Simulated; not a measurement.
Partial pair distribution functions of a relaxed model of amorphous gallium oxide (Ga20O30), broadened by 0.06 Å; density 4.65 g/cm³. These are PBE, scalar-relativistic without spin-orbit coupling (plane waves to 420 eV, PAW) values and carry that method's errors.

The cell was made by melting and quenching with the CHGNet potential and then relaxed with DFT. O atoms were pushed apart under 1.9 Å during the dynamics, to hinder bonds among them. The hot cell started wider than the set density and was brought back towards it in steps. It is the lowest in DFT energy of 2 quenches. It is a model cell: composition and starting density were chosen by hand, and all elements were melted together. No dispersion term was used. Its density started from a set value of 4.67 and ended at 4.65 g/cm³. Cooling (nominally 88 K/ps over its main leg) ran many orders faster than in experiment, which tends to leave more defects and strain. A cell of this size samples the disorder only roughly. Volume and shape were free in the relaxation.

```json
[
 {"r (Å)": "1.60", "g Ga-O": "0.01", "g Ga-Ga": "0.00", "g O-O": "0.00"},
 {"r (Å)": "1.70", "g Ga-O": "0.49", "g Ga-Ga": "0.00", "g O-O": "0.00"},
 {"r (Å)": "1.80", "g Ga-O": "4.94", "g Ga-Ga": "0.00", "g O-O": "0.00"},
 {"r (Å)": "1.90", "g Ga-O": "9.21", "g Ga-Ga": "0.00", "g O-O": "0.00"},
 {"r (Å)": "2.00", "g Ga-O": "5.05", "g Ga-Ga": "0.00", "g O-O": "0.00"},
 {"r (Å)": "2.10", "g Ga-O": "1.18", "g Ga-Ga": "0.00", "g O-O": "0.00"},
 {"r (Å)": "2.20", "g Ga-O": "0.23", "g Ga-Ga": "0.00", "g O-O": "0.00"},
 {"r (Å)": "2.30", "g Ga-O": "0.15", "g Ga-Ga": "0.00", "g O-O": "0.00"},
 {"r (Å)": "2.40", "g Ga-O": "0.10", "g Ga-Ga": "0.00", "g O-O": "0.20"},
 {"r (Å)": "2.50", "g Ga-O": "0.07", "g Ga-Ga": "0.00", "g O-O": "0.85"},
 {"r (Å)": "2.60", "g Ga-O": "0.07", "g Ga-Ga": "0.01", "g O-O": "1.11"},
 {"r (Å)": "2.70", "g Ga-O": "0.16", "g Ga-Ga": "0.31", "g O-O": "1.76"},
 {"r (Å)": "2.80", "g Ga-O": "0.05", "g Ga-Ga": "1.02", "g O-O": "2.50"},
 {"r (Å)": "2.90", "g Ga-O": "0.21", "g Ga-Ga": "1.44", "g O-O": "2.64"},
 {"r (Å)": "3.00", "g Ga-O": "0.34", "g Ga-Ga": "1.92", "g O-O": "2.53"},
 {"r (Å)": "3.10", "g Ga-O": "0.49", "g Ga-Ga": "2.61", "g O-O": "2.22"},
 {"r (Å)": "3.20", "g Ga-O": "0.62", "g Ga-Ga": "1.96", "g O-O": "1.84"},
 {"r (Å)": "3.30", "g Ga-O": "0.53", "g Ga-Ga": "2.93", "g O-O": "1.20"},
 {"r (Å)": "3.40", "g Ga-O": "0.73", "g Ga-Ga": "2.55", "g O-O": "0.88"},
 {"r (Å)": "3.50", "g Ga-O": "0.77", "g Ga-Ga": "1.81", "g O-O": "1.04"},
 {"r (Å)": "3.60", "g Ga-O": "0.81", "g Ga-Ga": "1.41", "g O-O": "0.93"},
 {"r (Å)": "3.70", "g Ga-O": "0.84", "g Ga-Ga": "1.03", "g O-O": "0.68"},
 {"r (Å)": "3.80", "g Ga-O": "1.10", "g Ga-Ga": "0.90", "g O-O": "0.50"},
 {"r (Å)": "3.90", "g Ga-O": "1.01", "g Ga-Ga": "0.28", "g O-O": "0.36"},
 {"r (Å)": "4.00", "g Ga-O": "1.04", "g Ga-Ga": "0.02", "g O-O": "0.52"},
 {"r (Å)": "4.10", "g Ga-O": "1.25", "g Ga-Ga": "0.19", "g O-O": "0.52"},
 {"r (Å)": "4.20", "g Ga-O": "1.49", "g Ga-Ga": "0.32", "g O-O": "0.56"},
 {"r (Å)": "4.30", "g Ga-O": "1.62", "g Ga-Ga": "0.41", "g O-O": "0.48"}
]
```

Within 2.48 Å each Ga has 4.45 O neighbours on average.
